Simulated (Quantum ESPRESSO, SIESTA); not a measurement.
**One structure in several programs: NbN (Fm-3m, 2 atoms in the cell)**

Self-consistent single point.

```
CELL_PARAMETERS angstrom
      0.00000     2.19500     2.19500
      2.19500     0.00000     2.19500
      2.19500     2.19500     0.00000
ATOMIC_POSITIONS crystal
  Nb 0.00000 0.00000 0.00000
  N  0.50000 0.50000 0.50000
```

Shared settings, as Quantum ESPRESSO writes them: occupations = smearing; smearing = gaussian; degauss = 0.0099958 Ry; K_POINTS = automatic 17 17 17 0 0 0. Potentials and cutoffs stand in the table.

```json
[
 {"code": "SIESTA", "model": "GGA PBE+U, numerical atomic orbitals DZP, PseudoDojo PBE standard norm-conserving potentials (rewritten from UPF to PSML)", "pressure (GPa)": "14.01", "cutoff": "grid 300 Ry"},
 {"code": "Quantum ESPRESSO", "model": "PBE+U, PseudoDojo standard norm-conserving (PBE) pseudopotentials", "pressure (GPa)": "9.29", "cutoff": "85 Ry"}
]
```

Hubbard term: U Nb-4d 3 eV, on ortho-atomic projectors in Quantum ESPRESSO and on SIESTA's own localised projectors in SIESTA.

Spin polarisation is off in both runs. The U value is a test value, and with U on an open shell several self-consistent states can exist.

The spread over the programs that give each value: pressure within 4.72 GPa.

SIESTA uses small atom-centred bases, whose incompleteness enters pressures, forces and empty levels differently from a plane-wave cutoff. The same U acts on different projectors in each program, which moves gaps, moments and pressures.

The starting cell has typed, rounded lattice constants, without a prior relaxation at this level.

Left out of this page: unnamed code (on a method kept out of this collection); ABINIT (with a known weakness of the program); GPAW, Elk and FLEUR (not drawn, or without a comparable value).
